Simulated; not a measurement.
ZrSi (model structure, started from the CoSn type, P6/mmm, No. 191, 6 atoms in the cell): properties by level of theory

| level (code) | lattice constant a (Å) | c axis length (Å) | enthalpy of formation (eV/atom) |
|---|---|---|---|
| PBE | 6.261 | 4.024 | -0.126 |
| PBEsol | 6.173 | 4.012 | -0.138 |
| PBE-D3(BJ) | [?] | 4.000 | [?] |

Task: Complete the blanks.

Result: 
- PBE-D3(BJ), lattice constant a (Å): 6.180
- PBE-D3(BJ), enthalpy of formation (eV/atom): -0.103

Caveats: a distance lies near a switch of the dispersion term, which can move the cell (PBE-D3(BJ)). The program's density-functional and Hartree–Fock values are scalar-relativistic unless marked +SOC, with PAW data made under PBE.

A model structure was made by putting elements into a prototype or built by hand; it is no filed structure, need not be a known phase, and can be a saddle point held by its symmetry.
